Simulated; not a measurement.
Start of a relaxation of rock-salt TaN (1 1 1) on 4H silicon carbide (0 0 1) (film strained to the substrate, faces as cut), prepared with a machine-learned potential:

```yaml
crystal:
  lattice:
    - [3.09409, 0.00000, 0.01468]
    - [1.54704, 2.67956, -0.03727]
    - [-0.49149, -0.76883, 31.68664]
  atoms:
    - { symbol: Si, position: [0.04705, 0.91103, 0.10897] }
    - { symbol: Si, position: [0.04964, 0.00061, 0.26894] }
    - { symbol: Si, position: [0.37860, 0.29455, 0.18899] }
    - { symbol: Si, position: [0.70224, 0.50321, 0.03085] }
    - { symbol: C, position: [0.04649, 0.95040, 0.16865] }
    - { symbol: C, position: [0.05179, 0.01997, 0.32875] }
    - { symbol: C, position: [0.38432, 0.32457, 0.24889] }
    - { symbol: C, position: [0.71556, 0.56761, 0.08999] }
    - { symbol: Si, position: [0.04404, 0.05000, 0.42882] }
    - { symbol: Si, position: [0.00796, 0.11110, 0.58697] }
    - { symbol: Si, position: [0.36295, 0.40819, 0.50845] }
    - { symbol: Si, position: [0.71633, 0.69528, 0.34897] }
    - { symbol: C, position: [0.03315, 0.06616, 0.48873] }
    - { symbol: C, position: [0.93698, 0.15607, 0.64644] }
    - { symbol: C, position: [0.34428, 0.43597, 0.56885] }
    - { symbol: C, position: [0.71297, 0.70871, 0.40885] }
    - { symbol: N, position: [0.78213, 0.20036, 0.68296] }
    - { symbol: N, position: [0.10826, 0.60659, 0.76342] }
    - { symbol: N, position: [0.40065, 0.00433, 0.84655] }
    - { symbol: N, position: [0.71018, 0.41647, 0.92968] }
    - { symbol: Ta, position: [0.46169, 0.91389, 0.72684] }
    - { symbol: Ta, position: [0.73732, 0.29734, 0.80652] }
    - { symbol: Ta, position: [0.04285, 0.71586, 0.88933] }
    - { symbol: Ta, position: [0.37062, 0.11997, 0.97233] }
```

Method: PBE (plane waves to 420 eV, PAW). Scalar-relativistic, without spin–orbit coupling; the runs are not spin-polarised. Its k-point mesh 12×12×1, Fermi–Dirac width 0.05 eV.

Held fixed: cell quantities a, b, gamma; free forces relaxed under 0.04 eV/Å.

Task: What does it relax into, and how much energy is released?

Result: The energy falls by 0.525 eV, and the end has space group P1.

```yaml
crystal:
  lattice:
    - [3.09398, 0.00032, 0.03021]
    - [1.54714, 2.67929, -0.05015]
    - [-0.33360, -1.00908, 31.91020]
  atoms:
    - { symbol: Si, position: [0.06772, 0.85654, 0.10981] }
    - { symbol: Si, position: [0.01537, 0.96287, 0.26873] }
    - { symbol: Si, position: [0.37489, 0.24307, 0.18930] }
    - { symbol: Si, position: [0.76041, 0.47057, 0.03106] }
    - { symbol: C, position: [0.04813, 0.89632, 0.16923] }
    - { symbol: C, position: [0.99578, 0.00258, 0.32811] }
    - { symbol: C, position: [0.35522, 0.28297, 0.24888] }
    - { symbol: C, position: [0.74080, 0.51009, 0.09021] }
    - { symbol: Si, position: [0.96301, 0.06909, 0.42761] }
    - { symbol: Si, position: [0.91018, 0.17538, 0.58687] }
    - { symbol: Si, position: [0.27016, 0.45566, 0.50709] }
    - { symbol: Si, position: [0.65587, 0.68263, 0.34818] }
    - { symbol: C, position: [0.94341, 0.10888, 0.48701] }
    - { symbol: C, position: [0.88464, 0.20723, 0.64428] }
    - { symbol: C, position: [0.25013, 0.49545, 0.56688] }
    - { symbol: C, position: [0.63618, 0.72248, 0.40776] }
    - { symbol: N, position: [0.86527, 0.22564, 0.68343] }
    - { symbol: N, position: [0.18040, 0.62848, 0.76839] }
    - { symbol: N, position: [0.48715, 0.01439, 0.84788] }
    - { symbol: N, position: [0.79405, 0.40236, 0.92924] }
    - { symbol: Ta, position: [0.52830, 0.93825, 0.72954] }
    - { symbol: Ta, position: [0.83326, 0.32178, 0.80896] }
    - { symbol: Ta, position: [0.14097, 0.70846, 0.88805] }
    - { symbol: Ta, position: [0.44672, 0.09705, 0.97126] }
```
